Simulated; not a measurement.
Results of PBE0 (plane waves, PAW) for antifluorite Na₂O.

Numerical settings: plane-wave cutoff 460 eV, 8×8×8 k mesh, Fermi–Dirac smearing 0.01 eV, scalar-relativistic PAW data made under PBE.

On both sides of the equilibrium volume: at 13.560 Å³/atom the pressure is 1.44 GPa and the direct gap at Γ 4.303 eV; at 14.105 Å³/atom they are -0.66 GPa and 4.115 eV. The fitted bulk modulus is 51.8 GPa.

Question: Work out the volume deformation potential of this gap and its pressure coefficient, in two ways.

Answer: a_V = dE_g/d ln V = (4.115 − 4.303)/ln(14.105/13.560) = -4.77 eV. Since dP = −B d ln V, dE_g/dP = −a_V/B = 92 meV/GPa. Straight from the pressures: (4.303 − 4.115)/(1.44 − (-0.66)) = 90 meV/GPa. At this level and over this range the gap at Γ widens under pressure.

The program is an electronic-structure code.
